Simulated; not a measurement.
**LaAlO3: carrier doping**

Base system: LaAlO$_{3}$ in the cubic perovskite structure (space group Pm-3m, No. 221; a = 3.787 Å).

Carriers are added at fixed cell with a uniform background; the Fermi–Dirac width is that of 300 K.

Method: r2SCAN (plane waves to 500 eV, PAW, scalar-relativistic without spin-orbit coupling). All cells were run without spin polarisation, so magnetic states of the doped carriers, such as holes on oxygen, were not tried.

Notes on the quantities. Fermi level from band edge: Fermi level relative to the doped band's edge (positive inside the band; to 0.05 eV).

```
variant                   gap between the host's bands  Fermi level from band edge
------------------------  ----------------------------  --------------------------
undoped                                        4.02 eV                           –
electrons 5.0×10^21 cm⁻³                       4.12 eV                    +0.85 eV
electrons 7.0×10^21 cm⁻³                       4.17 eV                    +1.05 eV
electrons 1.0×10^22 cm⁻³                       4.23 eV                    +1.25 eV
electrons 2.0×10^22 cm⁻³                       4.42 eV                    +1.90 eV
holes 5.0×10^21 cm⁻³                           4.24 eV                    +0.15 eV
holes 7.0×10^21 cm⁻³                        (withheld)                    +0.20 eV
holes 1.0×10^22 cm⁻³                           4.47 eV                    +0.20 eV
holes 2.0×10^22 cm⁻³                           4.96 eV                    +0.30 eV
```

Q: Some entries are withheld; estimate them.

A: 
- holes 7.0×10^21 cm⁻³, gap between the host's bands: 4.33 eV

Charged cell with a jellium background: band edges are those of the host's band count, energies are not comparable with the neutral cell, and many-body gap narrowing is missing. Whether these cells are dynamically stable was not tested. Many cubic perovskites are stable only at high temperature; tilts and polar distortions were not tested.

The program is a quantum-chemistry and plane-wave code.
